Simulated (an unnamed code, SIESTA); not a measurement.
# One structure in several programs: MoS₂ (P6_3/mmc, 6 atoms in the cell)

Self-consistent single point. In this stacking Mo lies directly above Mo of the next layer, unlike in common molybdenite, where Mo lies above S.

```yaml
crystal:
  lattice:
    - [3.15039, 0.00000, 0.00000]
    - [-1.57519, 2.72832, 0.00000]
    - [0.00000, 0.00000, 13.03343]
  atoms:
    - { symbol: Mo, position: [0.00000, 0.00000, 0.25000] }
    - { symbol: Mo, position: [0.00000, 0.00000, 0.75000] }
    - { symbol: S, position: [0.33333, 0.66667, 0.36774] }
    - { symbol: S, position: [0.66667, 0.33333, 0.63226] }
    - { symbol: S, position: [0.66667, 0.33333, 0.86774] }
    - { symbol: S, position: [0.33333, 0.66667, 0.13226] }
```

Shared settings, as the unnamed code writes them: kpoints.mp_grid.grid = 8 8 2; magnetization.spin_orbit = true; scf.occupations.method = fixed. Potentials and cutoffs stand in the table.

| code | model | pressure (GPa) | largest force (eV/Å) | cutoff |
|---|---|---|---|---|
| SIESTA | GGA PBE with spin-orbit coupling, numerical atomic orbitals TZP, PseudoDojo PBE fully relativistic norm-conserving potentials (rewritten from UPF to PSML) | – | 1.028 | grid 400 Ry |
| unnamed code | PBE with spin-orbit coupling, default PAW files | 6.23 | 0.732 | default |

A dash marks a value that a program does not give, or that is left out as unsure.

SIESTA uses small atom-centred bases, whose incompleteness enters pressures, forces and empty levels differently from a plane-wave cutoff.

This mesh misses zone-boundary points where a band edge of such crystals can lie, so no gaps are given.

The starting cell comes from a database of computed structures (which also holds hypothetical and non-ambient phases and stackings), without a prior relaxation at this level. Its lattice was rescaled by a random factor within 2.5 % of one.

Left out of this page: FLEUR (not drawn, or without a comparable value).

Keys are those of the unnamed code.
